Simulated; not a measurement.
System: ErAg2 (I4/mmm, No. 139). Method: PBEsol (PAW).

Settings: plane-wave cutoff 500 eV, 22×22×22 k mesh, Fermi–Dirac smearing 0.1 eV, spin-polarised start, scalar-relativistic PAW data made under PBE.

Cell (relaxed at this level):

```cif
data_Ag2Er
_chemical_formula_sum 'Er1 Ag2'
_space_group_name_H-M_alt 'P 1'
_space_group_IT_number 1
_cell_length_a 5.31690
_cell_length_b 5.31690
_cell_length_c 5.31690
_cell_angle_alpha 139.916
_cell_angle_beta 139.916
_cell_angle_gamma 57.980
loop_
_space_group_symop_operation_xyz
  'x, y, z'
loop_
_atom_site_label
_atom_site_type_symbol
_atom_site_fract_x
_atom_site_fract_y
_atom_site_fract_z
_atom_site_occupancy
Er1 Er 0.00000 0.00000 0.00000 1
Ag1 Ag 0.32566 0.32566 0.00000 1
Ag2 Ag 0.67434 0.67434 0.00000 1
```

### Question
Give the computed magnetic moment (largest site, within a sphere).

### Answer

magnetic moment (largest site, within a sphere): 2.52 μB

The run finds no gap.

Note: the magnetic order was assumed, not searched for or taken from measurement; the 4f shell is treated without U or exact exchange, so its levels and filling can be wrong.

Moments are spin moments.

Spin–orbit coupling is not included.

The result took about 70 core-minutes (a rough figure).

The program is an electronic-structure code.
